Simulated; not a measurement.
For a slab of three MoS2 layers, with vacuum between its periodic images (P-6m2, No. 187, 9 atoms in the cell; start mp-1025874; a measured phase of this formula has another space group), PBEsol (PAW) gives:

| Item | Result |
|---|---|
| lattice constant a | 3.141 Å |
| cohesive energy | 5.60 eV/atom |
| band gap | 1.18 eV |

Problem. What does r²SCAN (PAW) give for the same quantities?

Solution. 
- lattice constant a: 3.184 Å (goes up by 1.4 %)
- cohesive energy: 4.82 eV/atom (falls by 0.78 eV/atom)
- band gap: 1.26 eV (grows by 0.08 eV)

Changes are worked out from the printed values.

Unless a cell is named, each level is at its own relaxed cell.

Spin–orbit coupling is included only where a level's name says +SOC; with heavier elements it mostly lowers gaps and can invert bands. Density-functional gaps are differences of (generalised) Kohn–Sham levels.

The crystal itself was run without spin with PBEsol, r²SCAN; a magnetic state was not tried in these runs.

Caveats: the relaxation could not lower the start's symmetry, so the cell can be a saddle point above a distorted one (PBEsol, r²SCAN). The program's density-functional and Hartree–Fock values are scalar-relativistic unless marked +SOC, with PAW data made under PBE.

A start named mp-… is a Materials Project structure, which need not be a measured phase.
